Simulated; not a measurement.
Take InAs in the zinc blende structure (space group F-43m, No. 216; a = 6.1091 Å) as the base. Axes: x, y, z lie along the cube axes.

All numbers come from DFT with r2SCAN, PAW potentials and a 500 eV plane-wave cutoff, without spin-orbit coupling.

Base values:

The band gap comes out as 0.08 eV and the shortest interatomic distance is 2.645 Å.

Now apply this change: uniaxial stress, 1 GPa compression along z; all other stress components relax to zero.

### Question
What does the calculation give for the band gap after the change?

### Answer
The band gap shrinks from 0.08 eV to about 0.02 eV.

### Question
How does this affect the energy relative to the base?

### Answer
The energy goes up by 1.9 meV/atom.

### Question
How does this affect the shortest interatomic distance?

### Answer
The shortest interatomic distance drops by 0.0047 Å, from 2.645 Å to 2.641 Å.

Load acts through the strain it causes; cell and atoms are relaxed under it. Stability under load was not tested beyond the relaxation. All final runs are without spin polarisation. The gap under load is smaller than the smearing width of 0.05 eV. The small gap of InAs can change or close with the level of theory, spin-orbit coupling included.
